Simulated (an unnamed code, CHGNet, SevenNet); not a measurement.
MgO2H2 (P-3m1, No. 164): properties by level of theory

```
level (code)         lattice parameter a (Å)  c axis length (Å)
-------------------  -----------------------  -----------------
CHGNet-r²SCAN                              ?              4.616
SevenNet-l3i5                          3.187                  ?
PBE-D3(BJ) (unnamed code)                    3.159              4.609
PBE-D4 (unnamed code)                            ?              4.673
```

Q: Fill in the missing entries.

A: 
- CHGNet-r²SCAN, lattice parameter a (Å): 3.139
- SevenNet-l3i5, c axis length (Å): 4.795
- PBE-D4 (unnamed code), lattice parameter a (Å): 3.167

Caveats: a distance lies near a switch of the dispersion term, which can move the cell (PBE-D4); all four levels keep the same layered brucite structure. The unnamed code's density-functional and Hartree–Fock values are scalar-relativistic unless marked +SOC, with PAW data made under PBE.

Computed values are for the static lattice.
